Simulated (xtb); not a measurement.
xtb 6.7.1, GFN2-xTB: Nb(NtBu)(NEt2)2(OSiH3) (CC[N](CC)[Nb](=[N]C(C)(C)C)([O][SiH3])[N](CC)CC), 50 atoms. The geometry is a generated start, not checked to be a minimum at this level.

```
Quantity                                                                                                        Value
------------------------  -------------------------------------------------------------------------------------------
method                                                                                                       GFN2-xTB
--acc                                                                                                     1 (default)
--etemp (K)                                                                                             300 (default)
detailed input (--input)  none: ANC optimiser, Lindh (1995) Hessian, microcycle=20, maxdispl=1.0, hlow=0.01 (default)
basis functions                                                                                                   116
valence electrons                                                                                                 110
```

Charge 0 and multiplicity 1 are set for this test and not shown to be the ground state.

The structure is relaxed from this start with --opt LEVEL for the levels crude, sloppy, loose, lax, normal, tight, vtight, extreme, once each. Up to the end of the extreme run atoms move by at most 1.8 Å along an axis.

Q: Choose the cheapest level whose final energy lies within 1 meV of that of extreme.

A: normal: 56 cycles against 122, ending 0.71 meV above.

```tsv
level	cycles	energy above the extreme run (meV)	gradient norm (eV/Å)
crude	1	250	0.19
sloppy	1	250	0.19
loose	1	250	0.19
lax	40	5.9	0.087
normal	56	0.71	0.016
tight	62	0.38	0.0097
vtight	94	0.058	0.0051
extreme	122	—	0.0016
```
